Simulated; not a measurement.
Subject: the energy change from cell B to cell A (1 Al replaced by Bi). Reaction: cell B + Bi (R-3m) → cell A + Al (fcc). Negative: the products are lower in energy.

Cell A: fcc Al with two mirror-related tilt grain boundaries, at fractional z = 0 and 0.5, with Na and Bi both in the one at z = 0; composition NaAl70Bi, 2.78 g/cm³, unstrained in plane, with a, b and their angle held at those of Al (fcc, Fm-3m); spin state with PBE: run without spin, k-point mesh 5×4×2.
```yaml
crystal:
  lattice:
    - [8.08222, 0.00000, 0.00000]
    - [0.00000, 9.03620, 0.00000]
    - [0.00000, 0.00000, 17.32840]
  atoms:
    - { symbol: Na, position: [0.24221, 0.81600, 0.00000] }
    - { symbol: Al, position: [0.22973, 0.09928, 0.09941] }
    - { symbol: Al, position: [0.99513, 0.88897, 0.14471] }
    - { symbol: Al, position: [0.83126, 0.74827, 0.00000] }
    - { symbol: Al, position: [0.74743, 0.10988, 0.10802] }
    - { symbol: Al, position: [0.49129, 0.90437, 0.14902] }
    - { symbol: Al, position: [0.00565, 0.58016, 0.09747] }
    - { symbol: Al, position: [0.25355, 0.39538, 0.14856] }
    - { symbol: Al, position: [0.25015, 0.70065, 0.19607] }
    - { symbol: Al, position: [0.00392, 0.50054, 0.25410] }
    - { symbol: Al, position: [0.51918, 0.61833, 0.08749] }
    - { symbol: Al, position: [0.74555, 0.40059, 0.15373] }
    - { symbol: Al, position: [0.74892, 0.70342, 0.19601] }
    - { symbol: Al, position: [0.49221, 0.50221, 0.25188] }
    - { symbol: Al, position: [0.99981, 0.20450, 0.20309] }
    - { symbol: Al, position: [0.24181, 0.00149, 0.25548] }
    - { symbol: Al, position: [0.24692, 0.30495, 0.31501] }
    - { symbol: Al, position: [0.99474, 0.10932, 0.35924] }
    - { symbol: Al, position: [0.49118, 0.20210, 0.20250] }
    - { symbol: Al, position: [0.75004, 0.99664, 0.25635] }
    - { symbol: Al, position: [0.74814, 0.29977, 0.30925] }
    - { symbol: Al, position: [0.49876, 0.10655, 0.35538] }
    - { symbol: Al, position: [0.99950, 0.80025, 0.30820] }
    - { symbol: Al, position: [0.24987, 0.61088, 0.36043] }
    - { symbol: Al, position: [0.24847, 0.90723, 0.41284] }
    - { symbol: Al, position: [0.03159, 0.70604, 0.50000] }
    - { symbol: Al, position: [0.49415, 0.80233, 0.30586] }
    - { symbol: Al, position: [0.74578, 0.60114, 0.34836] }
    - { symbol: Al, position: [0.74222, 0.87684, 0.41295] }
    - { symbol: Al, position: [0.46533, 0.71721, 0.50000] }
    - { symbol: Al, position: [0.98911, 0.40558, 0.41426] }
    - { symbol: Al, position: [0.23708, 0.19377, 0.50000] }
    - { symbol: Al, position: [0.02960, 0.30133, 0.00000] }
    - { symbol: Al, position: [0.50928, 0.39749, 0.41286] }
    - { symbol: Al, position: [0.75470, 0.23285, 0.50000] }
    - { symbol: Bi, position: [0.48069, 0.24907, 0.00000] }
    - { symbol: Al, position: [0.96327, 0.01769, 0.00000] }
    - { symbol: Al, position: [0.58817, 0.93133, 0.00000] }
    - { symbol: Al, position: [0.26739, 0.50638, 0.00000] }
    - { symbol: Al, position: [0.75454, 0.46229, 0.00000] }
    - { symbol: Al, position: [0.98042, 0.00107, 0.50000] }
    - { symbol: Al, position: [0.51035, 0.01911, 0.50000] }
    - { symbol: Al, position: [0.25391, 0.48479, 0.50000] }
    - { symbol: Al, position: [0.74450, 0.55109, 0.50000] }
    - { symbol: Al, position: [0.22973, 0.09928, 0.90059] }
    - { symbol: Al, position: [0.99513, 0.88897, 0.85529] }
    - { symbol: Al, position: [0.74743, 0.10988, 0.89198] }
    - { symbol: Al, position: [0.49129, 0.90437, 0.85098] }
    - { symbol: Al, position: [0.00565, 0.58016, 0.90253] }
    - { symbol: Al, position: [0.25355, 0.39538, 0.85144] }
    - { symbol: Al, position: [0.25015, 0.70065, 0.80393] }
    - { symbol: Al, position: [0.00392, 0.50054, 0.74590] }
    - { symbol: Al, position: [0.51918, 0.61833, 0.91251] }
    - { symbol: Al, position: [0.74555, 0.40059, 0.84627] }
    - { symbol: Al, position: [0.74892, 0.70342, 0.80399] }
    - { symbol: Al, position: [0.49221, 0.50221, 0.74812] }
    - { symbol: Al, position: [0.99981, 0.20450, 0.79691] }
    - { symbol: Al, position: [0.24181, 0.00149, 0.74452] }
    - { symbol: Al, position: [0.24692, 0.30495, 0.68499] }
    - { symbol: Al, position: [0.99474, 0.10932, 0.64076] }
    - { symbol: Al, position: [0.49118, 0.20210, 0.79750] }
    - { symbol: Al, position: [0.75004, 0.99664, 0.74365] }
    - { symbol: Al, position: [0.74814, 0.29977, 0.69075] }
    - { symbol: Al, position: [0.49876, 0.10655, 0.64462] }
    - { symbol: Al, position: [0.99950, 0.80025, 0.69180] }
    - { symbol: Al, position: [0.24987, 0.61088, 0.63957] }
    - { symbol: Al, position: [0.24847, 0.90723, 0.58716] }
    - { symbol: Al, position: [0.49415, 0.80233, 0.69414] }
    - { symbol: Al, position: [0.74578, 0.60114, 0.65164] }
    - { symbol: Al, position: [0.74222, 0.87684, 0.58705] }
    - { symbol: Al, position: [0.98911, 0.40558, 0.58574] }
    - { symbol: Al, position: [0.50928, 0.39749, 0.58714] }
```

Cell B: the same two grain boundaries in fcc Al, with only Na in the one at z = 0; composition NaAl71, 2.59 g/cm³, unstrained in plane, with a, b and their angle held at those of Al (fcc, Fm-3m); spin state with PBE: run without spin, k-point mesh 5×4×2.
```
Al71Na
1.0
    8.08222     0.00000     0.00000
    0.00000     9.03620     0.00000
    0.00000     0.00000    16.99701
Na Al
1 71
Direct
  0.25000   0.79455   0.00000
  0.25000   0.10784   0.08765
  0.99993   0.89314   0.14473
  0.75000   0.78844   0.00000
  0.75000   0.11065   0.09255
  0.50007   0.89314   0.14473
  0.99856   0.59637   0.09043
  0.25000   0.39341   0.14868
  0.25000   0.69890   0.19396
  0.00075   0.49856   0.25145
  0.50144   0.59637   0.09043
  0.75000   0.39526   0.14819
  0.75000   0.70014   0.19300
  0.49925   0.49856   0.25145
  0.00143   0.19979   0.19434
  0.25000   0.99980   0.24982
  0.25000   0.29911   0.30939
  0.99928   0.10497   0.35342
  0.49857   0.19979   0.19434
  0.75000   0.99869   0.24962
  0.75000   0.29941   0.30797
  0.50072   0.10497   0.35342
  0.00062   0.80007   0.30620
  0.25000   0.60622   0.35440
  0.25000   0.89770   0.41143
  0.00370   0.71170   0.50000
  0.49938   0.80007   0.30620
  0.75000   0.60528   0.35268
  0.75000   0.89271   0.41189
  0.49630   0.71170   0.50000
  0.99899   0.39392   0.41247
  0.25000   0.21040   0.50000
  0.99511   0.29355   0.00000
  0.50101   0.39392   0.41247
  0.75000   0.21446   0.50000
  0.50489   0.29355   0.00000
  0.98905   0.00268   0.00000
  0.51095   0.00268   0.00000
  0.25000   0.48146   0.00000
  0.75000   0.49032   0.00000
  0.99865   0.01180   0.50000
  0.50135   0.01180   0.50000
  0.25000   0.50842   0.50000
  0.75000   0.51494   0.50000
  0.25000   0.10784   0.91235
  0.99993   0.89314   0.85527
  0.75000   0.11065   0.90745
  0.50007   0.89314   0.85527
  0.99856   0.59637   0.90957
  0.25000   0.39341   0.85132
  0.25000   0.69890   0.80604
  0.00075   0.49856   0.74855
  0.50144   0.59637   0.90957
  0.75000   0.39526   0.85181
  0.75000   0.70014   0.80700
  0.49925   0.49856   0.74855
  0.00143   0.19979   0.80566
  0.25000   0.99980   0.75018
  0.25000   0.29911   0.69061
  0.99928   0.10497   0.64658
  0.49857   0.19979   0.80566
  0.75000   0.99869   0.75038
  0.75000   0.29941   0.69203
  0.50072   0.10497   0.64658
  0.00062   0.80007   0.69380
  0.25000   0.60622   0.64560
  0.25000   0.89770   0.58857
  0.49938   0.80007   0.69380
  0.75000   0.60528   0.64732
  0.75000   0.89271   0.58811
  0.99899   0.39392   0.58753
  0.50101   0.39392   0.58753
```

Reference: Al (fcc, Fm-3m), 4 atoms in the cell, the relaxed perfect crystal repeated, atoms not moved again, k-point mesh 5×4×40 on the run's own vectors.

Reference: Bi (R-3m), 2 atoms in the cell, k-point mesh 16×16×16 on the run's own vectors. Conventional cell: a = 4.580 Å, b = 4.580 Å, c = 12.191 Å, α = 90.00°, β = 90.00°, γ = 120.00°.

Plane-wave PAW calculations with the program, its default PAW set, cutoff 420 eV, 500 eV for r2SCAN. The structures are at rest with PBE, within the held lattices; other levels are single points on them. Neutral cells; Fermi-Dirac smearing of at most 0.10 eV in the solids, energies taken to zero width. The lattices are those relaxed with PBE or held as stated, so at other levels the solids can be strained, which adds to the spread. Larger cells are relaxed from a start prepared with the learned potential CHGNet, on a coarser mesh till forces fall under 0.03 eV/Å, which some starts already meet. A dispersion term (D3(BJ), or D4 for r2SCAN) was computed beside these levels and is taken off wherever the name lacks it. Static lattices, no vibrational contributions. The structures are the rest points that the relaxations reached, not proven lowest. The runs are scalar-relativistic, without spin-orbit coupling. No correction for cell size. Cell A has symmetry Pm within 0.02 Å and got no random move, so less symmetric positions, which may lie lower, weren't tried. Cell B has symmetry Pmm2 within 0.02 Å and got no random move, so less symmetric positions, which may lie lower, weren't tried.

Task: Give the value at the level PBE.

Result: 0.65 eV, for cell B + Bi (R-3m) → cell A + Al (fcc).

Task: List the value at the remaining levels and say how far they part.

Result: 
| Level | value (eV) | less PBE |
|---|---|---|
| r2SCAN | 0.98 | 0.33 |

The levels shown span 0.33 eV, from PBE (0.65) to r2SCAN (0.98).
